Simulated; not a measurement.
Step by step: formation energy of BAs (CsCl type, Pm-3m) from the elements

Subject: the formation energy of BAs (CsCl type, Pm-3m) from the elements. Reaction: B (R-3m) + As (R-3m) → BAs (CsCl type). Negative: the products are lower in energy. The value is per atom of the solid.

BAs (CsCl type, Pm-3m), 2 atoms in the cell; this is a structure built by hand that this text hasn't matched to a measured one. Conventional cell: a = 2.893 Å, b = 2.893 Å, c = 2.893 Å, α = 90.00°, β = 90.00°, γ = 90.00°.

Method: PAW, neutral cells at 0 K with nuclei at rest, on structures from PBE+D3(BJ). The program runs with its default PAW set. Other levels take these structures. The lattices are those relaxed with PBE+D3(BJ), so at other levels the solids can be strained, which adds to the spread.

Total energies of the cells in eV, at zero smearing width. They compare only within one column; the weights balance every element.

| cell | atoms | weight | r2SCAN+D4 | PBEsol |
|---|---|---|---|---|
| BAs (CsCl type) | 2 | +12 | -5018.04602 | -4962.81717 |
| B (R-3m) | 12 | −1 | -1879.72173 | -1832.01293 |
| As (R-3m) | 2 | −6 | -9729.42209 | -9626.04733 |

r2SCAN+D4: 12 × (-5018.04602) − (-1879.72173) − 6 × (-9729.42209) = 39.702 eV; dividing by 24 atoms gives 1.65 eV/atom.

PBEsol: 12 × (-4962.81717) − (-1832.01293) − 6 × (-9626.04733) = 34.491 eV; dividing by 24 atoms gives 1.44 eV/atom.

What follows from the r2SCAN+D4 value: A formula unit of BAs has 2 atoms, so it forms with 1.6543 × 2 = 3.309 eV, or 319.3 kJ/mol at 96.485 kJ/mol per eV.
